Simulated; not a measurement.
We look at the energy of the reaction as written. Reaction: cell B → cell A + S (Fddd). A negative value means that the right-hand side lies lower.

Cell A: a layer of MoS2 (R3m), 87 atoms, hexagonal cell of 15.77 Å (215.3 Å²), symmetry P3 within 0.02 Å, 7.4 Å thick under 15 Å of vacuum, in-plane vectors held at the crystal's; planes from bottom to top: S25 | Mo25 | S24 | H3 | C3H6Al; S missing from the crystal's sites; added, foreign or displaced atoms, above the top plane: C3H9Al with no bond to the solid, its nearest contact H···S 2.72 Å; the host is a cell whose start was taken from, or built on, an entry of a structure database, and that this text hasn't matched to a measured one; spin state with PBE: run without spin, k-point mesh 2×2×1.
```
CELL_PARAMETERS angstrom
     15.76564     0.00000     0.00000
     -7.88282    13.65344     0.00000
      0.00000     0.00000    22.63019
ATOMIC_POSITIONS crystal
  Mo 0.99997 0.99993 0.41602
  S  0.13481 0.06793 0.48473
  S  0.13272 0.06667 0.34622
  Mo 0.00026 0.20013 0.41637
  S  0.13518 0.26753 0.48489
  S  0.13251 0.26635 0.34636
  Mo 0.00007 0.40005 0.41602
  S  0.13487 0.46690 0.48479
  S  0.13291 0.46602 0.34631
  Mo 0.99941 0.59967 0.41518
  S  0.13316 0.66634 0.48442
  S  0.13328 0.66650 0.34612
  Mo 0.99939 0.79972 0.41521
  S  0.13318 0.86684 0.48442
  S  0.13322 0.86672 0.34612
  Mo 0.20026 0.00059 0.41518
  S  0.33485 0.06975 0.48350
  S  0.33317 0.06630 0.34543
  Mo 0.20099 0.20103 0.41489
  S  0.33932 0.27255 0.48187
  S  0.33243 0.26740 0.34346
  Mo 0.20121 0.40000 0.41506
  S  0.33978 0.46685 0.48229
  S  0.33244 0.46497 0.34355
  Mo 0.20028 0.59968 0.41521
  S  0.33490 0.66515 0.48350
  S  0.33313 0.66683 0.34543
  Mo 0.20000 0.80000 0.41530
  S  0.33366 0.86682 0.48442
  S  0.33350 0.86678 0.34612
  Mo 0.40032 0.00061 0.41521
  S  0.53310 0.06797 0.48479
  S  0.53398 0.06689 0.34631
  Mo 0.40132 0.20257 0.41295
  S  0.53315 0.27294 0.48229
  S  0.53503 0.26746 0.34355
  Mo 0.40413 0.40206 0.41081
  S  0.53333 0.46667 0.34084
  Mo 0.40125 0.59868 0.41295
  S  0.53323 0.66068 0.48187
  S  0.53497 0.66757 0.34346
  Mo 0.40033 0.79974 0.41518
  S  0.53311 0.86519 0.48473
  S  0.53395 0.86728 0.34622
  Mo 0.59995 0.00003 0.41602
  S  0.73290 0.06646 0.48565
  S  0.73361 0.06681 0.34715
  Mo 0.60000 0.20120 0.41506
  S  0.73247 0.26766 0.48489
  S  0.73365 0.26616 0.34636
  Mo 0.59794 0.40207 0.41081
  S  0.72745 0.46677 0.48187
  S  0.73260 0.46503 0.34346
  Mo 0.59793 0.59587 0.41081
  S  0.72706 0.66022 0.48229
  S  0.73254 0.66756 0.34355
  Mo 0.60005 0.79901 0.41489
  S  0.73234 0.86482 0.48489
  S  0.73384 0.86749 0.34636
  Mo 0.79987 0.99974 0.41637
  S  0.93354 0.06644 0.48565
  S  0.93319 0.06680 0.34715
  Mo 0.79987 0.20013 0.41637
  S  0.93356 0.26710 0.48565
  S  0.93320 0.26639 0.34715
  Mo 0.79897 0.39995 0.41489
  S  0.93207 0.46689 0.48473
  S  0.93333 0.46605 0.34622
  Mo 0.79743 0.59875 0.41295
  S  0.93025 0.66510 0.48350
  S  0.93370 0.66687 0.34543
  Mo 0.79880 0.79879 0.41506
  S  0.93203 0.86513 0.48479
  S  0.93311 0.86709 0.34631
  Al 0.53333 0.46667 0.64401
  C  0.65776 0.46604 0.64341
  H  0.71916 0.53337 0.66182
  H  0.65312 0.40320 0.66746
  H  0.67843 0.46023 0.59765
  C  0.53396 0.59172 0.64341
  H  0.46663 0.58579 0.66182
  H  0.59680 0.64992 0.66746
  H  0.53977 0.61820 0.59765
  C  0.40828 0.34224 0.64341
  H  0.41421 0.28084 0.66182
  H  0.35008 0.34688 0.66746
  H  0.38180 0.32157 0.59765
```

Cell B: a layer of MoS2 (R3m), 88 atoms, hexagonal cell of 15.77 Å (215.3 Å²), symmetry P3 within 0.02 Å, 7.3 Å thick under 15 Å of vacuum, in-plane vectors held at the crystal's; planes from bottom to top: S25 | Mo25 | S25 | C3H6Al | H3, its two faces unlike (dipole correction applied); added, foreign or displaced atoms, above the top plane: C3H9Al bound through Al to 1 S at 2.78 Å; the host is a cell whose start was taken from, or built on, an entry of a structure database, and that this text hasn't matched to a measured one; spin state with PBE: run without spin, k-point mesh 2×2×1.
```yaml
crystal:
  lattice:
    - [15.76564, 0.00000, 0.00000]
    - [-7.88282, 13.65344, 0.00000]
    - [0.00000, 0.00000, 22.47219]
  atoms:
    - { symbol: Mo, position: [0.99995, 0.99996, 0.41919] }
    - { symbol: S, position: [0.13322, 0.06657, 0.48897] }
    - { symbol: S, position: [0.13327, 0.06658, 0.34936] }
    - { symbol: Mo, position: [0.00000, 0.20000, 0.41922] }
    - { symbol: S, position: [0.13321, 0.26645, 0.48909] }
    - { symbol: S, position: [0.13341, 0.26684, 0.34948] }
    - { symbol: Mo, position: [0.00004, 0.39998, 0.41919] }
    - { symbol: S, position: [0.13321, 0.46668, 0.48908] }
    - { symbol: S, position: [0.13351, 0.46661, 0.34953] }
    - { symbol: Mo, position: [0.99999, 0.59997, 0.41921] }
    - { symbol: S, position: [0.13332, 0.66668, 0.48899] }
    - { symbol: S, position: [0.13336, 0.66664, 0.34944] }
    - { symbol: Mo, position: [0.99997, 0.79999, 0.41926] }
    - { symbol: S, position: [0.13336, 0.86668, 0.48899] }
    - { symbol: S, position: [0.13328, 0.86664, 0.34944] }
    - { symbol: Mo, position: [0.19998, 0.00001, 0.41921] }
    - { symbol: S, position: [0.33323, 0.06655, 0.48908] }
    - { symbol: S, position: [0.33346, 0.06686, 0.34951] }
    - { symbol: Mo, position: [0.19984, 0.19985, 0.41912] }
    - { symbol: S, position: [0.33242, 0.26553, 0.48890] }
    - { symbol: S, position: [0.33368, 0.26717, 0.34971] }
    - { symbol: Mo, position: [0.20004, 0.39998, 0.41945] }
    - { symbol: S, position: [0.33297, 0.46689, 0.48954] }
    - { symbol: S, position: [0.33357, 0.46636, 0.34988] }
    - { symbol: Mo, position: [0.20001, 0.59998, 0.41926] }
    - { symbol: S, position: [0.33332, 0.66677, 0.48908] }
    - { symbol: S, position: [0.33340, 0.66654, 0.34951] }
    - { symbol: Mo, position: [0.20000, 0.80000, 0.41920] }
    - { symbol: S, position: [0.33332, 0.86664, 0.48899] }
    - { symbol: S, position: [0.33336, 0.86672, 0.34944] }
    - { symbol: Mo, position: [0.40002, 0.00003, 0.41926] }
    - { symbol: S, position: [0.53332, 0.06653, 0.48908] }
    - { symbol: S, position: [0.53339, 0.06690, 0.34953] }
    - { symbol: Mo, position: [0.40005, 0.20003, 0.41937] }
    - { symbol: S, position: [0.53311, 0.26608, 0.48954] }
    - { symbol: S, position: [0.53364, 0.26721, 0.34988] }
    - { symbol: Mo, position: [0.39959, 0.39975, 0.42017] }
    - { symbol: S, position: [0.53333, 0.46667, 0.49016] }
    - { symbol: S, position: [0.53333, 0.46667, 0.35079] }
    - { symbol: Mo, position: [0.39998, 0.59995, 0.41937] }
    - { symbol: S, position: [0.53311, 0.66758, 0.48890] }
    - { symbol: S, position: [0.53350, 0.66632, 0.34971] }
    - { symbol: Mo, position: [0.40003, 0.80002, 0.41921] }
    - { symbol: S, position: [0.53335, 0.86678, 0.48897] }
    - { symbol: S, position: [0.53331, 0.86673, 0.34936] }
    - { symbol: Mo, position: [0.60002, 0.00005, 0.41919] }
    - { symbol: S, position: [0.73334, 0.06668, 0.48898] }
    - { symbol: S, position: [0.73336, 0.06668, 0.34943] }
    - { symbol: Mo, position: [0.60002, 0.20005, 0.41945] }
    - { symbol: S, position: [0.73355, 0.26677, 0.48909] }
    - { symbol: S, position: [0.73316, 0.26656, 0.34948] }
    - { symbol: Mo, position: [0.60025, 0.39983, 0.42017] }
    - { symbol: S, position: [0.73447, 0.46689, 0.48890] }
    - { symbol: S, position: [0.73283, 0.46650, 0.34971] }
    - { symbol: Mo, position: [0.60017, 0.60041, 0.42017] }
    - { symbol: S, position: [0.73392, 0.66703, 0.48954] }
    - { symbol: S, position: [0.73279, 0.66643, 0.34988] }
    - { symbol: Mo, position: [0.60001, 0.80016, 0.41912] }
    - { symbol: S, position: [0.73323, 0.86679, 0.48909] }
    - { symbol: S, position: [0.73344, 0.86659, 0.34948] }
    - { symbol: Mo, position: [0.80000, 0.00000, 0.41922] }
    - { symbol: S, position: [0.93332, 0.06666, 0.48898] }
    - { symbol: S, position: [0.93332, 0.06667, 0.34943] }
    - { symbol: Mo, position: [0.80000, 0.20000, 0.41922] }
    - { symbol: S, position: [0.93334, 0.26666, 0.48898] }
    - { symbol: S, position: [0.93333, 0.26664, 0.34943] }
    - { symbol: Mo, position: [0.80015, 0.39999, 0.41912] }
    - { symbol: S, position: [0.93343, 0.46665, 0.48897] }
    - { symbol: S, position: [0.93342, 0.46669, 0.34936] }
    - { symbol: Mo, position: [0.79997, 0.60002, 0.41937] }
    - { symbol: S, position: [0.93345, 0.66668, 0.48908] }
    - { symbol: S, position: [0.93314, 0.66660, 0.34951] }
    - { symbol: Mo, position: [0.79995, 0.79996, 0.41945] }
    - { symbol: S, position: [0.93347, 0.86679, 0.48908] }
    - { symbol: S, position: [0.93310, 0.86649, 0.34953] }
    - { symbol: Al, position: [0.53333, 0.46667, 0.61365] }
    - { symbol: C, position: [0.64683, 0.44840, 0.62739] }
    - { symbol: H, position: [0.71772, 0.51191, 0.61531] }
    - { symbol: H, position: [0.64890, 0.43749, 0.67579] }
    - { symbol: H, position: [0.64145, 0.38328, 0.60592] }
    - { symbol: C, position: [0.55160, 0.59843, 0.62739] }
    - { symbol: H, position: [0.48809, 0.60581, 0.61531] }
    - { symbol: H, position: [0.56251, 0.61140, 0.67579] }
    - { symbol: H, position: [0.61672, 0.65817, 0.60592] }
    - { symbol: C, position: [0.40157, 0.35317, 0.62739] }
    - { symbol: H, position: [0.39419, 0.28228, 0.61531] }
    - { symbol: H, position: [0.38860, 0.35110, 0.67579] }
    - { symbol: H, position: [0.34183, 0.35855, 0.60592] }
```

Reference: S (Fddd), 32 atoms in the cell, k-point mesh 4×4×4 on the run's own vectors. Conventional cell: a = 10.3211 Å, b = 12.6924 Å, c = 24.3750 Å, α = 90.00°, β = 90.00°, γ = 90.00°.

Plane-wave PAW calculations with the program, its default PAW set, cutoff 420 eV, 500 eV for r2SCAN. The structures are at rest with PBE+D3(BJ), within the held lattices; other levels are single points on them. HSE06 runs on coarser k-point meshes, mended by the PBE difference between the two meshes. Neutral cells; Fermi-Dirac smearing of at most 0.05 eV in the solids, energies taken to zero width. The lattices are those relaxed with PBE+D3(BJ), so at other levels the solids can be strained, which adds to the spread. Larger cells are relaxed from a start prepared with the learned potential CHGNet, on a coarser mesh till forces fall under 0.03 eV/Å, which some starts already meet. A dispersion term (D3(BJ), or D4 for r2SCAN) was computed beside these levels and is taken off wherever the name lacks it. The PAW files were made for PBE and serve at the other functionals too. Space groups of crystals are read within 0.01 Å. No zero-point or thermal terms. The structures are the rest points that the relaxations reached, not proven lowest. No Hubbard U is applied. Values are for these cell sizes. Cell A has symmetry P3 within 0.02 Å and got no random move, so less symmetric positions, which may lie lower, weren't tried. Cell B has symmetry P3 within 0.02 Å and got no random move, so less symmetric positions, which may lie lower, weren't tried.

Problem. Estimate the value that r2SCAN+D4 returns for this input.

Solution. 3.13 eV, for cell B → cell A + S (Fddd).

Problem. List the value at the remaining levels and say how far they part.

Solution. 
| Level | value (eV) | less r2SCAN+D4 |
|---|---|---|
| PBE | 2.55 | -0.58 |
| PBE+D3(BJ) | 3.16 | 0.03 |
| r2SCAN | 2.95 | -0.18 |
| HSE06 | 2.98 | -0.15 |

The levels shown span 0.61 eV, from PBE (2.55) to PBE+D3(BJ) (3.16).
